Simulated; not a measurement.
Start from ZrO2 in the fluorite structure (space group Fm-3m, No. 225; a = 5.116 Å). Axes: x, y, z lie along the cube axes.

(Cell as relaxed with PBE.)

Levels (PAW): PBE (420 eV, no SOC); r2SCAN (500 eV, without spin-orbit coupling).

Each level relaxes its own structure.

| base | PBE | r2SCAN |
|---|---|---|
| volume per atom | 11.16 Å³ | 10.98 Å³ |
| lattice parameter a | 5.116 Å | 5.089 Å |
| band gap | 3.32 eV | 3.89 eV |

The change: tensile biaxial strain of 0.92 % in the plane normal to [111], as in epitaxy on a mismatched substrate; the out-of-plane cell vector and the atoms relax.

| quantity | PBE | r2SCAN |
|---|---|---|
| band gap | 3.30 eV | ? |
| smallest direct gap | 3.72 eV | ? |
| shortest interatomic distance | 2.199 Å | ? |
| energy relative to the base (free energy F) | +1.6 meV/atom | ? |

Question: Given the PBE results, estimate those of r2SCAN.

Answer: 
- band gap, r2SCAN: 3.87 eV
- smallest direct gap, r2SCAN: 4.26 eV
- shortest interatomic distance, r2SCAN: 2.188 Å
- energy relative to the base (free energy F), r2SCAN: +1.7 meV/atom

PBE's band gap lies 0.57 eV below r2SCAN's; PBE's smallest direct gap lies 0.54 eV below r2SCAN's; PBE's shortest interatomic distance lies 0.011 Å above r2SCAN's (0.5 %). Neither level is exact; r2SCAN is the comparison here, not a measurement.

Whether these cells are dynamically stable was not tested. This is not the structure that ZrO2 has at room temperature and ambient pressure.
